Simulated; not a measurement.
Start from BaZrO3 in the cubic perovskite structure (space group Pm-3m, No. 221).

```
CELL_PARAMETERS angstrom
      4.22716     0.00000     0.00000
      0.00000     4.22716     0.00000
      0.00000     0.00000     4.22716
ATOMIC_POSITIONS crystal
  Ba 0.00000 0.00000 0.00000
  Zr 0.50000 0.50000 0.50000
  O  0.50000 0.00000 0.50000
  O  0.00000 0.50000 0.50000
  O  0.50000 0.50000 0.00000
```

Cartesian axes are those of the cell as printed.

Level of theory: Kohn–Sham DFT with the PBE functional, run with PAW and 420 eV plane waves, no spin-orbit coupling.

Modification: biaxial strain +1.80 %, plane normal [001], relaxed out of plane (Cartesian); in-plane vectors clamped, the third vector and the atoms free.

Question: How does this affect the electron mass?

Answer: The electron mass amounts to 2.7 mₑ out of plane, 0.37 mₑ in plane (at Γ).

Question: Estimate the effect on the energy relative to the base.

Answer: The energy increases by 9.4 meV/atom.

The levels and masses belong to the bands next to the band gap. Effective masses come from finite differences of ±0.01 Å⁻¹. Whether these cells are dynamically stable was not tested.
